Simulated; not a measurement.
Bare Ag wire along [110], 7 atoms a period

Method: PBE (plane waves to 420 eV, PAW). Mesh 1×1×22. No spin polarisation. One-dimensional cell, images about 11 Å apart. An idealised model, cut from the bulk lattice. Symmetry and one short period hold its shape; lower forms weren't sought. Values not marked SOC lack spin–orbit coupling. Buckling under compression is shut out by symmetry and the short period.

- period along the axis (7 atoms): 2.819 Å
- largest distance between nuclei across the axis: 5.77 Å
- energy over the bulk Ag: +534 meV/atom
- PBE gap: none (under 0.01 eV)
- crossings of the Fermi level between Γ and the zone edge (49 points): 6, each for both spins (ideal conductance 6 × 2e²/h)
- axial stiffness dF/dε: 60 nN

```xyz
7
Lattice="17.0000 0.0000 0.0000 0.0000 15.5000 0.0000 0.0000 0.0000 2.8187" Properties=species:S:1:pos:R:3 pbc="T T T"
Ag     5.6167     7.7500     0.0000
Ag     7.0567     5.6879     1.4093
Ag     7.0567     9.8121     1.4093
Ag     8.5000     7.7500     0.0000
Ag     9.9433     5.6879     1.4093
Ag     9.9433     9.8121     1.4093
Ag    11.3833     7.7500     2.8187
```
